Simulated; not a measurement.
Levels about the gap of amorphous In30O45 (75 atoms in a cell of 1064 Å³, 6.50 g/cm³; zone centre alone, so wide bands show as single levels with stretches between that a denser mesh fills), at the geometry that PBE relaxed, where it gives 0.8 GPa on a denser mesh. The participation number counts the atoms over which a state spreads; weights are charges in smoothed Voronoi cells. The levels come from a single point, so bond lengths are those of that geometry. Method of the levels: PBE, scalar-relativistic without spin-orbit coupling. Sampling: the zone centre alone; Fermi-Dirac width 0.02 eV; no spin polarisation. At PBE the levels at the filled edge of the gap are localised (band-tail or defect states). The spacing of 0.26 eV between filled and empty levels is well above the smearing width, but it is read at the zone centre alone, so it is a value of this cell and mesh.

A CHGNet melt-quench gave the starting glass, which DFT then relaxed. O atoms were pushed apart under 1.9 Å during the dynamics, to hinder bonds among them. The hot cell was widened where its pressure passed 15 GPa and was brought back towards the set density. It is the lowest in DFT energy of 4 quenches. It is a model cell: composition and starting density were chosen by hand, and all elements were melted together. No dispersion term was used. A short ab initio anneal came between quench and relaxation. Its density started from a set value of 6.50 and ended at 6.50 g/cm³. Cooling (nominally 350 K/ps over its main leg) ran many orders faster than in experiment, which tends to leave more defects and strain. Values belong to this one cell and scatter from quench to quench. The volume was held where the preparation left it, at a PBE pressure of 0.8 GPa. Stress components on the final sampling reach 3.3 GPa.

```json
[
 {"E - E(highest filled), eV": "-0.44", "filling": "filled", "participation number": "11.0", "largest on": "O, 3 neighbours", "weight O": "0.94", "weight In": "0.06"},
 {"E - E(highest filled), eV": "-0.40", "filling": "filled", "participation number": "18.8", "largest on": "O, 3 neighbours", "weight O": "0.94", "weight In": "0.06"},
 {"E - E(highest filled), eV": "-0.37", "filling": "filled", "participation number": "18.6", "largest on": "O, 4 neighbours", "weight O": "0.93", "weight In": "0.07"},
 {"E - E(highest filled), eV": "-0.33", "filling": "filled", "participation number": "17.7", "largest on": "O, 4 neighbours", "weight O": "0.93", "weight In": "0.07"},
 {"E - E(highest filled), eV": "-0.25", "filling": "filled", "participation number": "15.1", "largest on": "O, 3 neighbours", "weight O": "0.95", "weight In": "0.05"},
 {"E - E(highest filled), eV": "-0.20", "filling": "filled", "participation number": "3.2", "largest on": "O, 3 neighbours", "weight O": "0.95", "weight In": "0.05"},
 {"E - E(highest filled), eV": "0.00", "filling": "filled", "participation number": "4.3", "largest on": "O, 3 neighbours", "weight O": "0.95", "weight In": "0.05"},
 {"E - E(highest filled), eV": "0.26", "filling": "empty", "participation number": "69.3", "largest on": "O, 3 neighbours", "weight O": "0.57", "weight In": "0.43"},
 {"E - E(highest filled), eV": "2.83", "filling": "empty", "participation number": "32.1", "largest on": "In, 5 neighbours", "weight O": "0.62", "weight In": "0.38"},
 {"E - E(highest filled), eV": "3.04", "filling": "empty", "participation number": "43.7", "largest on": "In, 5 neighbours", "weight O": "0.62", "weight In": "0.38"},
 {"E - E(highest filled), eV": "3.15", "filling": "empty", "participation number": "41.1", "largest on": "In, 5 neighbours", "weight O": "0.61", "weight In": "0.39"},
 {"E - E(highest filled), eV": "3.28", "filling": "empty", "participation number": "50.9", "largest on": "In, 6 neighbours", "weight O": "0.62", "weight In": "0.38"},
 {"E - E(highest filled), eV": "3.38", "filling": "empty", "participation number": "51.4", "largest on": "In, 6 neighbours", "weight O": "0.62", "weight In": "0.38"},
 {"E - E(highest filled), eV": "3.45", "filling": "empty", "participation number": "50.8", "largest on": "In, 5 neighbours", "weight O": "0.63", "weight In": "0.37"}
]
```

Most localised among these is the filled level at -0.20 eV, on a O atom, which has 3 neighbours (In 2.13 Å, In 2.19 Å, In 2.19 Å).
